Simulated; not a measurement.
# A computed series for WC: alloy series

The parent structure is WC (space group P-6m2, No. 187; a = 2.8985 Å, c = 2.8277 Å).

The other end (x = 1) is WGe (space group P-6m2, No. 187; a hypothetical phase, not in the database extracts checked): 15.61 Å³/atom, gap zero; this end may not be an ambient phase.

Ge replaces a fraction x of C; each row is one arrangement (x, atoms in the cell, starting space group or random), fully relaxed. The Cmc2_1 cell left the WC-type structure: it relaxed to Cmcm, where each C has only four W neighbours.

All numbers come from PBEsol (PAW; 420 eV plane waves; no SOC).

Notes on the quantities. mixing energy: to 0.01 eV only: unlike meshes or grids; against an end that may be hypothetical.

| change | mixing energy | volume per atom |
|---|---|---|
| base | – | 10.29 Å³ |
| x(Ge) = 0.333, 6 atoms, P-6m2 | +0.11 eV/atom | 11.93 Å³ |
| x(Ge) = 0.333, 6 atoms, R32 | +0.48 eV/atom | 12.27 Å³ |
| x(Ge) = 0.5, 8 atoms, Cmc2_1 | +0.39 eV/atom | [?] |
| x(Ge) = 0.5, 8 atoms, Pmc2_1 | +0.20 eV/atom | 13.19 Å³ |
| x(Ge) = 0.667, 6 atoms, P-62m | +0.20 eV/atom | 14.14 Å³ |
| x(Ge) = 0.75, 8 atoms, P-6m2 | +0.20 eV/atom | [?] |
| x(Ge) = 0.75, 8 atoms, Imm2 | +0.18 eV/atom | 14.54 Å³ |

**Question.** Estimate the withheld volumes from the trend with x; the arrangement also shifts them by a few tenths of an Å³ per atom.

**Answer.** 
- x(Ge) = 0.5, 8 atoms, Cmc2_1, volume per atom: 13.62 Å³
- x(Ge) = 0.75, 8 atoms, P-6m2, volume per atom: 14.71 Å³

Each cell is one ordered arrangement of few atoms, which overstates ordering effects compared with a random alloy. No phonon test of stability was made. All final runs are without spin polarisation.
